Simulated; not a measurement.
HgI2 (P4_2/nmc), PBEsol+D3BJ with spin-orbit coupling, rigid bands run with an electronic-structure code: N_v = 4.74e18 cm⁻³ at 300 K and a hole conductivity mass of 0.271 mₑ along y (a = (4.33, 0.00, 0.00) Å; b = (0.00, 4.33, 0.00) Å; c = (0.00, 0.00, 11.76) Å).

Question: For 1e17 holes per cm³ at 300 K, place the Fermi level, estimate the Seebeck coefficient of a parabolic band with constant τ, and give mobility and conductivity for τ = 5 fs.

Answer: The level lies k_BT ln(N_v/p) = 0.100 eV above the valence-band maximum. S ≈ +(k_B/e)[ln(N_v/p) + 5/2] = 548 μV/K, against 542 μV/K from the full bands (mean over directions). μ = eτ/m = 32.5 cm²/(V·s) and σ = peμ = 0.520 S/cm. τ is assumed, not computed.

Band transport and this doping are assumed; polarons and phonon drag are left out. Geometry: cell and atoms relaxed with PBEsol+D3(BJ).

Formula and space group known from diffraction (Crystallography Open Database), not checked to be the room-temperature form: HgI2 (P4_2/nmc). PBEsol with a dispersion correction tends to overbind, so the cell can be several per cent short, in bad cases over ten, which usually narrows a gap: HgI2 (P4_2/nmc).
